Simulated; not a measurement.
Base system: CdGeAs2 in the chalcopyrite structure (space group I-42d, No. 122; a = 5.874 Å, c = 11.226 Å). Axes: x, y, z lie along a, b, c of the conventional cell.

Method: LDA, scalar-relativistic without spin-orbit coupling.

Now apply this change: a pure shear with ε_xz = ε_zx = 0.0120, atoms relaxed at fixed cell.

### Question
Predict the stress tensor and what it implies for the stiffness.

### Answer
Stress of the strained cell less that of the base (GPa, compression positive):
```
   0.01    0.00   -1.00
   0.00    0.00    0.00
  -1.00    0.00    0.01
```

Then −Δσ/γ with γ = 2ε = 0.0240 gives relaxed-ion elastic constants: C55 ≈ 42 GPa.

No phonon test of stability was made.
